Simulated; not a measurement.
**A computed series for Mg2Ge: element substitutions**

Take Mg₂Ge in the anti-fluorite structure (space group Fm-3m, No. 225; a = 6.421 Å) as the base.

Each row replaces one element on all its sites; cell and atoms are relaxed.

Level of theory: DFT with PBE, PAW potentials and a 420 eV plane-wave cutoff, no spin-orbit coupling.

Task: Only one of these keeps a band gap. Which?
A. Ge → As
B. Ge → Sn
C. Ge → C

Result: C, Ge → C. Computed: Ge → As: zero; Ge → C: 0.74 eV; Ge → Sn: zero

Stability against distortions was not tested. Mg2As is a hypothetical phase here; anti-fluorite Mg2C has been made at high pressure. All final runs are without spin polarisation. An odd electron count without spin: Mg2As. The small gap of Mg2Ge and the zero gap of Mg2Sn can change with the level of theory: PBE underestimates gaps, and real Mg2Sn is a narrow-gap semiconductor.
